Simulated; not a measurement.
Start of a relaxation of Cd 2H (hh) (in a parent form that need not be the stable one):

```yaml
crystal:
  lattice:
    - [3.19612, 0.00000, 0.00000]
    - [-1.59806, 2.76792, 0.00000]
    - [0.00000, 0.00000, 5.21925]
  atoms:
    - { symbol: Cd, position: [0.00000, 0.00000, 0.00000] }
    - { symbol: Cd, position: [0.33333, 0.66667, 0.50000] }
```

Computed with PBE (plane waves to 420 eV, PAW). No spin–orbit coupling. Its k-point mesh 27×27×24, Fermi–Dirac width 0.1 eV.

Held fixed: nothing of the cell; free forces relaxed under 0.01 eV/Å.

### Question
What does it relax into, and how much energy is released?

### Answer
The energy falls by 0.026 eV, and the end has space group P6_3/mmc, which the start had and the run cannot lower.

```yaml
crystal:
  lattice:
    - [3.02767, 0.00000, 0.00000]
    - [-1.51383, 2.62204, 0.00000]
    - [0.00000, 0.00000, 5.76648]
  atoms:
    - { symbol: Cd, position: [0.00000, 0.00000, 0.00000] }
    - { symbol: Cd, position: [0.33333, 0.66667, 0.50000] }
```
